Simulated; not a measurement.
Structures of equal composition on the (100) surface of rock-salt TiC: W on all Ti sites of the second plane; W on all Ti sites of the top plane. The slabs share one bottom face, and each structure is named by its start. These are constructed structures in small cells; real faces may alloy, dewet or reconstruct in larger ones, and not all known structures of the face are among them. Slabs of about 10 Å with all that they carry, Fermi-Dirac smearing of 0.1 eV. Bottom of the slabs: a bare face, its two planes held. Relaxed from the named starts with such symmetry as they have, on meshes of like density; energies extrapolated to zero smearing; no spin-orbit coupling, no U. Spin-polarised runs, if any, are marked in brackets, and their order is one that fits the cell; the others ran without spin.

Host crystal: rock-salt TiC, a metal or without a clear band gap (PBE).

All values below come from r2SCAN, at the PBE geometry (plane waves to 500 eV, PAW).

Problem. Rank these by energy per 1x1 cell (lowest first), as r2SCAN, at the PBE geometry gives it.

Solution. W on all Ti sites of the top plane (0.000 eV), W on all Ti sites of the second plane (0.251 eV)
